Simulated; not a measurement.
Brucite Mg(OH)₂ (model structure)

Level of theory: PBE-D3(BJ) (PAW).

Cell: relaxed at this level.

| Property | Value |
|---|---|
| interlayer binding energy | 36.9 meV/Å² |
| layer repeat distance | 4.609 Å |
| gap between the layers | 0.590 Å |

A model structure was made by putting elements into a prototype or built by hand; here it ended with the formula and space group of a phase in our tables.
